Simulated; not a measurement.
Spinel ZnAl2O4, treated with PBEsol (plane waves, PAW).

Numerical settings: plane-wave cutoff 520 eV, 8×8×8 k mesh, Fermi–Dirac smearing 0.01 eV, scalar-relativistic PAW data made under PBE.

Shape and atoms are relaxed at each volume.

The direct gap at Γ against volume; x = 100 ln(V/9.458 Å³). One gap is withheld.

```csv
V (Å³/atom),x,gap (eV)
9.080,-4.08,4.289
9.269,-2.02,4.135
9.458,0.00,3.984
9.648,1.99,3.839
9.837,3.93,?
```

Task: Fit a straight line to the rows shown, give the volume deformation potential and predict the withheld gap.

Result: Means of the 4 rows: x̄ = -1.027, ȳ = 4.0617 eV. Σ(x − x̄)(y − ȳ) = -1.5184 and Σ(x − x̄)² = 20.464, so the slope is -0.0742 eV per unit of x, and dE_g/d ln V = -7.4 eV. At x = 3.93: 4.0617 + (-0.0742) × (3.93 − (-1.027)) = 3.694 eV. The run gives 3.697 eV, 0.003 eV above the line.
